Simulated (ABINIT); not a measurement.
Input and output of a self-consistent single point for a sheet of PtS2 (3 atoms in the cell) (ABINIT).

Method of the run: PBEsol, PAW (JTH v2.0 PBE PAW, files made for PBE) (plane waves; ABINIT).

```xyz
3
Lattice="3.3540 0.0000 0.0000 -1.6770 2.9047 0.0000 0.0000 0.0000 16.7926" Properties=species:S:1:pos:R:3 pbc="T T T"
Pt     0.0000     0.0000     8.3963
S      0.0000     1.9364     9.7926
S      1.6770     0.9682     7.0000
```

Reference input (self-consistent single point, DFT, PBE, plane waves, PAW (JTH v2.0 PBE PAW)): pseudos = [Pt.GGA_PBE-JTH.xml, S.GGA_PBE-JTH.xml]; ecut = 21 Ha; pawecutdg = 42 Ha; pawxcdev = 0; ixc = 11; occopt = 3; tsmear = 0.00367493 Ha; ngkpt = 11 11 1; nshiftk = 1; shiftk = 0 0 0; potentials = JTH v2.0 PBE PAW; nband = 16. This run's input differs from it in these lines:

```diff
@@ -20,3 +20,3 @@
 pawxcdev 0
-ixc 11
+ixc -116133
 occopt 3
```

Log, with long lists cut:

```
--- !BeginCycle
solver: {iscf: 17, nstep: 60, nline: 4, wfoptalg: 10, }
tolerances: {toldfe: 1.00E-09, }
...

     iter   Etot(hartree)      deltaE(h)  residm     nres2
 ETOT  1  -47.666094088928    -4.767E+01 5.803E-02 2.415E+01
 ETOT  2  -47.839932923402    -1.738E-01 4.529E-03 2.751E+01
 ETOT  3  -47.688185274904     1.517E-01 7.218E-03 2.778E+00
 ETOT  4  -47.709102476734    -2.092E-02 7.235E-04 5.834E-01
 ETOT  5  -47.709438535344    -3.361E-04 4.423E-04 1.794E-01
   [... 22 lines left out ...]
 ETOT 28  -47.709326913962    -2.256E-08 8.384E-07 6.456E-09
 ETOT 29  -47.709326932316    -1.835E-08 4.934E-07 1.570E-09
 ETOT 30  -47.709326932994    -6.781E-10 3.091E-07 3.815E-10
 ETOT 31  -47.709326933582    -5.876E-10 1.001E-07 1.631E-10
 At SCF step   31, etot is converged :
  for the second time, diff in etot=  5.876E-10 < toldfe=  1.000E-09

 Cartesian components of stress tensor (hartree/bohr^3)
  sigma(1 1)= -7.63562174E-05  sigma(3 2)=  0.00000000E+00
  sigma(2 2)= -7.63562173E-05  sigma(3 1)=  0.00000000E+00
  sigma(3 3)=  7.64177614E-05  sigma(2 1)=  2.88440402E-15

 ----iterations are completed or convergence reached----

 reduced coordinates (array xred) for    3 atoms
       0.000000000000      0.000000000000      0.500000002186
       0.333333333333      0.666666666667      0.583150002549
       0.666666666667      0.333333333333      0.416850001822
 cartesian forces (eV/Angstrom) at end:
    1     -0.00000000000000    -0.00000000000000    -0.00000000000000
    2      0.00000000000000    -0.00000000000000    -0.81100085892652
   [... lines left out ...]
 Fermi (or HOMO) energy (hartree) =  -0.04605   Average Vxc (hartree)=  -0.15572
   [... lines left out ...]
'-kT*entropy'       : -2.71266225370114E-05
total_energy        : -4.77093245773585E+01
total_energy_eV     : -1.29823674477583E+03
...

-Cartesian components of stress tensor (GPa)         [Pressure=  7.4822E-01 GPa]
- sigma(1 1)= -2.24647710E+00  sigma(3 2)=  0.00000000E+00
- sigma(2 2)= -2.24647709E+00  sigma(3 1)=  0.00000000E+00
- sigma(3 3)=  2.24828778E+00  sigma(2 1)=  8.48620819E-11

 Calculation completed.
```

The run converged in 31 iterations. Against the reference run the largest force goes from 0.390 to 0.811 eV/Å and the gap on the mesh goes from 1.396 to 1.341 eV.

The starting cell was generated: these elements placed on a structure prototype, without a prior relaxation; it need not be a known phase or ordering of this composition. Its lattice was rescaled in the plane by a random factor within 2.5 % of one. Spin-orbit coupling is off. The potentials were made for another functional than the one used.

Cost on one core of a shared machine: roughly 3 min.
